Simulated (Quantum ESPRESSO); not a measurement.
## Several settings converged on Mo2Rh (Fmm2, 3 atoms in the cell)

```
Mo2Rh
1.0
    1.86970     0.00000     6.19018
    1.86970     1.96783     0.00000
    0.00000     1.96783     6.19018
Mo Rh
2 1
Direct
  0.65538   0.34462   0.65538
  0.34058   0.65942   0.34058
  0.00000   0.00000   0.00000
```

Base method: PBEsol, GBRV 1.5 ultrasoft (PBESOL) pseudopotentials (plane waves; Quantum ESPRESSO 7.5).

Base settings: ecutwfc = 40 Ry; ecutrho = 320 Ry; occupations = smearing; smearing = gaussian; degauss = 0.0073499 Ry; potentials = {Mo: mo_pbesol_v1.uspp.F.UPF, Rh: rh_pbesol_v1.4.uspp.F.UPF}; K_POINTS = automatic 4 4 4 0 0 0; conv_thr = 1e-10 Ry; mixing_beta = 0.3.

The count of work is k-points × plane waves × bands × iterations; it is no time. Core times come from one kind of shared machine, to one figure; runs under 30 s give none.

**The plane-wave cutoff**

Moved along: ecutrho.

The mesh stays at the base's, so the ladder's end is converged at best in this setting alone.

Only quantities that move along the ladder and can be compared are tabulated.

| ecutwfc | free energy less the last step's (meV/atom) | pressure (GPa) | largest difference of a force vector from the last step's (eV/Å) | count of work / last | core time / last (rough) |
|---|---|---|---|---|---|
| 14 Ry | 33274.02 | -787.83 | 1.211 | 0.069 | – |
| 16 Ry | 20756.72 | -570.35 | 0.311 | 0.084 | – |
| 18 Ry | 12413.41 | -402.39 | 0.275 | 0.10 | – |
| 22 Ry | 4326.88 | -192.68 | 0.057 | 0.11 | – |
| 28 Ry | 725.48 | -53.15 | 0.083 | 0.16 | 0.2 |
| 40 Ry | 17.26 | -7.01 | 0.002 | 0.29 | 0.3 |
| 96 Ry | 0.00 | -6.30 | 0.000 | 1.0 | 1 |

Coarsest ecutwfc that holds the forces within 0.01 eV/Å of the last step, with all finer ones: 40 Ry, at 0.29 of the last step's count of work and about 0.3 of the last step's time; the step before is off by 0.083 eV/Å.

Coarsest ecutwfc that holds the free energy within 5 meV/atom: not settled: the last two steps still differ by 17 meV/atom, over half the tolerance, so the ladder does not show it.

Coarsest ecutwfc that holds the pressure within 1 GPa: not settled: the last two steps still differ by 0.71 GPa, over half the tolerance, so the ladder does not show it.

At the lowest cutoff the pressure lies 782 GPa under the last step's, the usual sign of Pulay stress in an incomplete plane-wave basis.

**The cutoff for other potential files**

Level: DFT, PBEsol, plane waves, PseudoDojo standard norm-conserving (PBESOL) pseudopotentials.

In this ladder: ecutrho = default; pseudopotentials = {Mo: Mo.upf, Rh: Rh.upf}.

The mesh stays at the base's, so the ladder's end is converged at best in this setting alone.

Only quantities that move along the ladder and can be compared are tabulated.

| ecutwfc | free energy less the last step's (meV/atom) | pressure (GPa) | largest difference of a force vector from the last step's (eV/Å) | count of work / last | core time / last (rough) |
|---|---|---|---|---|---|
| 40 Ry | 3477.47 | -126.79 | 0.118 | 0.11 | 0.10 |
| 63 Ry | 112.65 | -14.80 | 0.004 | 0.22 | 0.1 |
| 90 Ry | 1.08 | -5.84 | 0.000 | 0.40 | 0.3 |
| 135 Ry | 0.37 | -5.82 | 0.000 | 0.70 | 1 |
| 180 Ry | 0.00 | -5.82 | 0.000 | 1.0 | 1 |

Coarsest ecutwfc that holds the forces within 0.02 eV/Å of the last step, with all finer ones: 63 Ry, at 0.22 of the last step's count of work and about 0.1 of the last step's time; the step before is off by 0.12 eV/Å.

Coarsest ecutwfc that holds the free energy within 5 meV/atom of the last step, with all finer ones: 90 Ry, at 0.40 of the last step's count of work and about 0.3 of the last step's time; the step before is off by 110 meV/atom.

Coarsest ecutwfc that holds the pressure within 0.5 GPa of the last step, with all finer ones: 90 Ry, at 0.40 of the last step's count of work and about 0.3 of the last step's time; the step before is off by 9.0 GPa.

At the lowest cutoff the pressure lies 121 GPa under the last step's, the usual sign of Pulay stress in an incomplete plane-wave basis.

**The relaxed cell against the cutoff**

On Mo2Rh (Fmmm, 3 atoms in the cell): atoms on their sites.

In this ladder: calculation = vc-relax; tprnfor = default; tstress = default. Moved along: ecutrho.

The mesh stays at the base's, so the ladder's end is converged at best in this setting alone.

Only quantities that move along the ladder and can be compared are tabulated.

```csv
ecutwfc,relaxed volume (Å³/atom),relaxation steps,core time / last (rough)
20 Ry,11.187,6,0.06
28 Ry,13.571,5,0.2
40 Ry,14.727,21,0.5
60 Ry,14.766,20,1
```

Coarsest ecutwfc that holds the relaxed volume within 0.074 Å³/atom: not settled: the last two steps still differ by 0.039 Å³/atom, over half the tolerance, so the ladder does not show it.

At the lowest cutoff the cell relaxes to a volume 24 % smaller than at the highest.

On the base run: the starting cell comes from a database of computed structures (which also holds hypothetical and non-ambient phases and stackings), without a prior relaxation at this level. Its lattice was rescaled by up to half a per cent. One atom was moved a little off its site on purpose. Spin polarisation is off. Without a gap this mesh is coarse (it stands for a supercell whose shortest vector is 11 Å).
